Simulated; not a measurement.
## Pressure series in Lu

The reference is Lu in the hcp (Mg type) structure (space group P6_3/mmc, No. 194; a = 3.5071 Å, c = 5.4621 Å).

Cell and atoms are relaxed at each pressure.

Method: PBE/PAW, no spin-orbit coupling, earlier PAW set.

```csv
case,shortest interatomic distance,density,c/a ratio
base,6.425 bohr,9.99 g/cm³,1.557
pressure −2 GPa,?,9.53 g/cm³,1.560
pressure −1 GPa,6.474 bohr,9.77 g/cm³,1.558
pressure 0.3 GPa,6.411 bohr,10.05 g/cm³,1.557
pressure 0.7 GPa,6.393 bohr,10.13 g/cm³,1.557
pressure 1.5 GPa,6.359 bohr,10.29 g/cm³,1.556
pressure 3 GPa,6.299 bohr,10.58 g/cm³,1.555
pressure 5 GPa,6.229 bohr,10.94 g/cm³,1.555
pressure 7.5 GPa,?,11.36 g/cm³,1.554
pressure 10 GPa,6.083 bohr,11.75 g/cm³,1.555
```

### Question
Some entries are withheld; estimate them.

### Answer

- pressure −2 GPa, shortest interatomic distance: 6.528 bohr
- pressure 7.5 GPa, shortest interatomic distance: 6.151 bohr

Load acts through the strain it causes; cell and atoms are relaxed under it. Whether these cells are dynamically stable was not tested. No other phases were tried under pressure.
